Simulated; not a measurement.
## F on the 1x1 (01-12) surface of corundum (cut with top plane 2 O), one in a 1x1 cell, started at the site 'top O'

Host crystal: corundum, with a band gap (PBE, scalar-relativistic without spin-orbit coupling).

Calculation: r2SCAN, at the PBE geometry and the start's symmetry (plane waves to 500 eV, PAW).

Slab: 31 atoms, 9.1 Å thick at the start under the adsorbate (thin: gaps and levels are the slab's own); k 4x4x1, smearing 0.01 eV, dipole-corrected; single point; no symmetry held, on the structure that PBE left; spin-polarised, ending with about 1.0 μB a cell, a value that depends on the mesh; orders that need a larger cell were not tried, no spin-orbit, no U, no dispersion correction. Its gap by band count is narrow, 0.05 eV on this mesh, and the smearing reaches across it. The program's check for a lower electronic state was not made. At the end it is bonded to Al. In PBE it is, or lies within 0.03 eV of, the lowest of the starts that converged; the order may differ at this level.

| Quantity | Result |
|---|---|
| energy of the end state, in which the adsorbate broke or entered a bond of the host, against ½ F2(g) at the same level | -177 kJ/mol |
| change of the step from the bottom to the top vacuum level, against the clean slab | 2.54 eV |
| height of the binding atom over the mean of the host atoms within 0.3 Å of the top one | 1.541 Å |
| caution | the clean host was not checked against rearrangement in a larger or rattled cell |
| note | in the relaxation the adsorbate left its starting site by 2.5 Å |
| cost | roughly 5 core-minutes |

A negative adsorption energy means that the adsorbate is more stable on the surface than in its reference.
